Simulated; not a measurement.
## C, response to strain

Base system: C in the diamond structure (space group Fd-3m, No. 227; a = 3.554 Å).

Strains are applied to the cell and any free atomic positions relax.

Computed with DFT with PBEsol, PAW potentials and a 420 eV plane-wave cutoff, no SOC.

Notes on the quantities. hole mass: degenerate bands, along [100]; energy relative to the base: free energy F.

| case | hole mass | volume per atom | electron mass | energy relative to the base | band gap |
|---|---|---|---|---|---|
| base | 0.29, 0.29, 0.52 mₑ (at Γ) | 5.61 Å³ | 1.6 mₑ along k, 0.29 mₑ across (off the special points) | 0 meV/atom | 4.03 eV |
| isotropic strain −3.00 % | 0.27, 0.27, 0.56 mₑ (at Γ) | 5.12 Å³ | 1.7 mₑ along k, 0.29 mₑ across (off the special points) | +69 meV/atom | 4.25 eV |
| isotropic strain −2.50 % | 0.28, 0.28, 0.55 mₑ (at Γ) | 5.20 Å³ | – | +47 meV/atom | 4.21 eV |
| isotropic strain −2.00 % | 0.28, 0.28, 0.55 mₑ (at Γ) | 5.28 Å³ | 1.6 mₑ along k, 0.29 mₑ across (off the special points) | +30 meV/atom | 4.17 eV |
| isotropic strain −1.50 % | 0.28, 0.28, 0.54 mₑ (at Γ) | 5.36 Å³ | 1.6 mₑ along k, 0.29 mₑ across (off the special points) | +17 meV/atom | 4.14 eV |
| isotropic strain +1.00 % | – | 5.78 Å³ | 1.6 mₑ along k, 0.29 mₑ across (off the special points) | +6.9 meV/atom | 3.97 eV |
| isotropic strain +1.50 % | 0.30, 0.30, 0.50 mₑ (at Γ) | 5.87 Å³ | 1.6 mₑ along k, 0.29 mₑ across (off the special points) | +15 meV/atom | 3.94 eV |
| isotropic strain +2.00 % | 0.30, 0.30, 0.50 mₑ (at Γ) | 5.95 Å³ | 1.6 mₑ along k, 0.29 mₑ across (off the special points) | +27 meV/atom | 3.91 eV |
| isotropic strain +2.50 % | 0.30, 0.30, 0.49 mₑ (at Γ) | 6.04 Å³ | 1.5 mₑ along k, 0.28 mₑ across (off the special points) | +41 meV/atom | 3.87 eV |
| isotropic strain +3.00 % | 0.31, 0.31, 0.48 mₑ (at Γ) | 6.13 Å³ | 1.5 mₑ along k, 0.29 mₑ across (off the special points) | +59 meV/atom | 3.84 eV |

Masses are band curvatures over ±0.01 Å⁻¹ around the edge. Along k means along the line from Γ to the band edge. Whether these cells are dynamically stable was not tested.
